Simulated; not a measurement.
Starting structure for Sc on the 1x1 (100) surface of rock-salt TaC (cut with top plane C + Ta), one in a 2x2 cell, started at the site 'bridge C-Ta (span 2.2 Å)'.

Host crystal: rock-salt TaC, a metal or without a clear band gap (PBE).

```yaml
crystal:
  lattice:
    - [6.32946, 0.00000, 0.00000]
    - [0.00000, 6.32946, 0.00000]
    - [0.00000, 0.00000, 26.00000]
  atoms:
    - { symbol: C, position: [0.00000, 0.00000, 0.36889] }
    - { symbol: C, position: [0.00000, 0.50000, 0.36889] }
    - { symbol: C, position: [0.50000, 0.00000, 0.36889] }
    - { symbol: C, position: [0.50000, 0.50000, 0.36889] }
    - { symbol: Ta, position: [0.25000, 0.25000, 0.37621] }
    - { symbol: Ta, position: [0.25000, 0.75000, 0.37621] }
    - { symbol: Ta, position: [0.75000, 0.25000, 0.37621] }
    - { symbol: Ta, position: [0.75000, 0.75000, 0.37621] }
    - { symbol: C, position: [0.25000, 0.25000, 0.45513] }
    - { symbol: C, position: [0.25000, 0.75000, 0.45513] }
    - { symbol: C, position: [0.75000, 0.25000, 0.45513] }
    - { symbol: C, position: [0.75000, 0.75000, 0.45513] }
    - { symbol: Ta, position: [0.00000, 0.00000, 0.45968] }
    - { symbol: Ta, position: [0.00000, 0.50000, 0.45968] }
    - { symbol: Ta, position: [0.50000, 0.00000, 0.45968] }
    - { symbol: Ta, position: [0.50000, 0.50000, 0.45968] }
    - { symbol: C, position: [0.00000, 0.00000, 0.54487] }
    - { symbol: C, position: [0.00000, 0.50000, 0.54487] }
    - { symbol: C, position: [0.50000, 0.00000, 0.54487] }
    - { symbol: C, position: [0.50000, 0.50000, 0.54487] }
    - { symbol: Ta, position: [0.25000, 0.25000, 0.54032] }
    - { symbol: Ta, position: [0.25000, 0.75000, 0.54032] }
    - { symbol: Ta, position: [0.75000, 0.25000, 0.54032] }
    - { symbol: Ta, position: [0.75000, 0.75000, 0.54032] }
    - { symbol: C, position: [0.25000, 0.25000, 0.63111] }
    - { symbol: C, position: [0.25000, 0.75000, 0.63111] }
    - { symbol: C, position: [0.75000, 0.25000, 0.63111] }
    - { symbol: C, position: [0.75000, 0.75000, 0.63111] }
    - { symbol: Ta, position: [0.00000, 0.00000, 0.62379] }
    - { symbol: Ta, position: [0.00000, 0.50000, 0.62379] }
    - { symbol: Ta, position: [0.50000, 0.00000, 0.62379] }
    - { symbol: Ta, position: [0.50000, 0.50000, 0.62379] }
    - { symbol: Sc, position: [0.12500, 0.12500, 0.75111] }
```

Level of theory: PBE (plane waves to 420 eV, PAW).

Set-up: 33 atoms, 6.8 Å thick at the start under the adsorbate (thin: gaps and levels are the slab's own); mesh 5x5x1; 0.1 eV smearing; dipole correction on; 16 atoms held, the rest relaxed; held to the start's symmetry, so lower structures may exist; no spin, no spin-orbit, no U, no dispersion correction. Held atoms (counted from 1): 1, 2, 3, 4, 5, 6, 7, 8, 9, 10, 11, 12, 13, 14, 15, 16.

### Question
Which atoms move most when this structure relaxes, how far, and what energy is gained?

### Answer
the energy falls by 2.04 eV. At the end it is bonded to C + 4 Ta. In PBE it is, or lies within 0.03 eV of, the lowest of the starts that converged. Moves over a fifth of the largest (Å, atoms counted from 1):

```csv
atom,Δx,Δy,Δz
Sc33,0.79,0.79,-1.07
```

Path of the relaxation:

```tsv
step	E − E_final (eV)	largest force component (eV/Å)
1	2.039	1.304
3	1.353	1.677
4	1.041	1.541
6	0.430	1.321
7	0.158	0.459
9	0.013	0.170
10	0.001	0.116
12	0.000	0.006
```
